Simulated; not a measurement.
**ZrC under a change: tensor shear ε_xy = +0.57 %**

Start from ZrC in the rock salt structure (space group Fm-3m, No. 225; a = 4.7088 Å; relaxed with 0.1 eV smearing). Axes: x, y, z lie along the cube axes.

Modification: tensor shear ε_xy = +0.57 % (engineering shear γ = 0.0114), atoms relaxed at fixed cell.

Calculations: PBE, without spin-orbit coupling. Γ-centred 21×21×21 mesh, Fermi–Dirac width 0.1 eV.

```csv
quantity,base,changed,shift
volume per atom,13.05 Å³,13.05 Å³,0.00 Å³
space group,Fm-3m (No. 225),Immm (No. 71),–
shortest interatomic distance,2.354 Å,2.354 Å,0.000 Å
energy relative to the base (free energy F),0 meV/atom,+0.8 meV/atom,+0.8 meV/atom
"pressure (mean of the normal stresses, compression positive)",0.0 GPa,0.0 GPa,0.0 GPa
band gap,zero,zero,–
"stress (xx, yy, zz, yz, xz, xy; compression positive)",–,"(0.0, 0.0, 0.0, 0.0, 0.0, -1.7) GPa",–
```

The cells carry an imposed strain or load. Whether these cells are dynamically stable was not tested. All final runs are without spin polarisation.
